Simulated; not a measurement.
# TlBiS2, response to strain

Take TlBiS$_{2}$ (space group R-3m, No. 166) as the base.

```xyz
4
Lattice="2.0786 1.2001 7.4447 -2.0786 1.2001 7.4447 0.0000 -2.4002 7.4447" Properties=species:S:1:pos:R:3 pbc="T T T"
Tl     0.0000     0.0000    11.1671
Bi     0.0000     0.0000     0.0000
S      0.0000     0.0000     5.8776
S      0.0000     0.0000    16.4566
```

Cartesian axes are those of the cell as printed.

Strains are applied to the cell and any free atomic positions relax.

Level of theory: PBE (plane waves to 420 eV, PAW, no SOC).

Notes on the quantities. energy relative to the base: free energy F; pressure: mean of the normal stresses, compression positive.

```csv
change,energy relative to the base,pressure,band gap,electron mass,volume per atom
base,0 meV/atom,0.0 kbar,0.50 eV,"0.21 mₑ along c, 0.15 mₑ across (at Γ)",27.86 Å³
uniaxial strain ε_xx = −3.00 %,+6.3 meV/atom,13.9 kbar,0.42 eV,–,27.02 Å³
uniaxial strain ε_xx = −2.40 %,+4.0 meV/atom,11.0 kbar,0.46 eV,"0.17 mₑ along x, 0.14 mₑ along y, 0.19 mₑ along z (at Γ)",27.19 Å³
uniaxial strain ε_xx = −1.80 %,+2.2 meV/atom,8.1 kbar,0.47 eV,"0.16 mₑ along x, 0.14 mₑ along y, 0.20 mₑ along z (at Γ)",27.35 Å³
uniaxial strain ε_xx = −1.20 %,+1.0 meV/atom,5.3 kbar,0.48 eV,"0.16 mₑ along x, 0.15 mₑ along y, 0.20 mₑ along z (at Γ)",27.52 Å³
uniaxial strain ε_xx = −0.60 %,+0.2 meV/atom,2.6 kbar,0.49 eV,"0.21 mₑ along z, 0.15 mₑ across (at Γ)",27.69 Å³
```

With Bi and Tl present, leaving out spin-orbit coupling can change the band edges. Effective masses come from finite differences of ±0.01 Å⁻¹. Stability against distortions was not tested.

The program is a first-principles code.
